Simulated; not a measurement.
Seebeck coefficient (μV/K, mean over directions) of p-type SiC (F-43m) against carrier density, HSE06, rigid bands. Computed gap 2.23 eV; densities at which minority carriers matter at this gap, or further valleys turn the trend, are left out. Conductivity mass 0.64 mₑ (harmonic mean over directions), N_v = 1.5e20 cm⁻³ at 300 K.

| hole density | 300 K | 500 K | 800 K |
|---|---|---|---|
| 1e16 cm⁻³ | 1029 | 1088 | 1142 |
| 1e17 cm⁻³ | 830 | (withheld) | 944 |
| 1e18 cm⁻³ | 632 | 691 | 746 |
| 3e18 cm⁻³ | (withheld) | 596 | 651 |
| 1e19 cm⁻³ | 434 | 493 | 547 |
| 3e19 cm⁻³ | 340 | 399 | (withheld) |
| 1e20 cm⁻³ | 239 | 296 | 350 |
| 3e20 cm⁻³ | 153 | 206 | 257 |
| 1e21 cm⁻³ | 76 | 117 | 162 |

Q: What belongs in the gaps?

A: 
- 1e17 cm⁻³, 500 K: 890
- 3e18 cm⁻³, 300 K: 537
- 3e19 cm⁻³, 800 K: 453

Rigid bands with a gap fixed in temperature, one relaxation time for all states, no polarons or phonon drag, and whether or not such doping can be reached. Spin-orbit coupling is left out; where it splits the top of the valence band, N_v and the p-type Seebeck coefficient come out somewhat high without it. Geometry: cell and atoms relaxed with PBEsol.
